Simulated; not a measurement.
# GaSe, pressure series

Take GaSe in the beta-GaS type structure (space group P6_3/mmc, No. 194; layered, stacked along the Cartesian z axis) as the base.

```yaml
crystal:
  lattice:
    - [3.75358, 0.00000, 0.00000]
    - [-1.87679, 3.25069, 0.00000]
    - [0.00000, 0.00000, 16.11790]
  atoms:
    - { symbol: Ga, position: [0.33333, 0.66667, 0.17457] }
    - { symbol: Ga, position: [0.66667, 0.33333, 0.67457] }
    - { symbol: Ga, position: [0.66667, 0.33333, 0.82543] }
    - { symbol: Ga, position: [0.33333, 0.66667, 0.32543] }
    - { symbol: Se, position: [0.33333, 0.66667, 0.60270] }
    - { symbol: Se, position: [0.66667, 0.33333, 0.10270] }
    - { symbol: Se, position: [0.66667, 0.33333, 0.39730] }
    - { symbol: Se, position: [0.33333, 0.66667, 0.89730] }
```

Cell and atoms are relaxed at each pressure.

Calculations: r2SCAN+rVV10, no spin-orbit coupling.

| case | band gap | lattice parameter a |
|---|---|---|
| base | 1.47 eV | 3.754 Å |
| pressure −1 GPa | 1.60 eV | 3.777 Å |
| pressure 0.9 GPa | 1.37 eV | 3.735 Å |
| pressure 2.1 GPa | 1.26 eV | 3.712 Å |
| pressure 4.5 GPa | ? | ? |
| pressure 9 GPa | 0.75 eV | 3.604 Å |
| pressure 15 GPa | 0.41 eV | 3.530 Å |
| pressure 22.5 GPa | zero | 3.453 Å |
| pressure 30 GPa | zero | 3.386 Å |

Question: What belongs in the blanks?

Answer: 
- pressure 4.5 GPa, band gap: 1.09 eV
- pressure 4.5 GPa, lattice parameter a: 3.670 Å

A case with no gap was solved on a k-mesh chosen for an insulator, which is coarse for it. Load acts through the strain it causes; cell and atoms are relaxed under it. Stability against distortions was not tested. No other phases were tried under pressure. The final runs are not spin-polarised. Gaps under 0.05 eV, about the width of the smearing, are given as zero. A zero or small gap of GaSe under pressure 22.5 GPa and GaSe under pressure 30 GPa can be the functional's error rather than a property of the material.
